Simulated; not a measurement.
# Smallest direct gap on the k points sampled of SiO2 (Fd-3m, No. 227, 6 atoms in the cell; start mp-8352; a measured phase of this formula has another space group) at several levels of theory

No measured value is used here.

```json
[
 {"level (code)": "LDA", "value (eV)": "5.34", "cell (Å³/atom)": "16.75"},
 {"level (code)": "PBEsol", "value (eV)": "5.50", "cell (Å³/atom)": "17.10"},
 {"level (code)": "r²SCAN", "value (eV)": "6.06", "cell (Å³/atom)": "16.90"},
 {"level (code)": "dielectric-dependent PBEsol hybrid", "value (eV)": "10.24", "cell (Å³/atom)": "17.10"},
 {"level (code)": "HSE06", "value (eV)": "7.14", "cell (Å³/atom)": "17.10"},
 {"level (code)": "PBE0", "value (eV)": "___", "cell (Å³/atom)": "17.10"},
 {"level (code)": "r²SCAN0", "value (eV)": "___", "cell (Å³/atom)": "17.10"}
]
```

Problem. Some entries are withheld; supply them.

Solution. 
- PBE0, value (eV): 7.90
- r²SCAN0, value (eV): 8.23

Computed values are for a static lattice.  Values are at the PBEsol cell; LDA at the level's own equilibrium cell; PBEsol at the level's own relaxed cell; r²SCAN at the level's own relaxed cell. Cutoffs and k meshes differ between the levels. The program's density-functional and Hartree–Fock values are scalar-relativistic unless marked +SOC, with PAW data made under PBE.

A start named mp-… is a Materials Project structure, which need not be a measured phase.
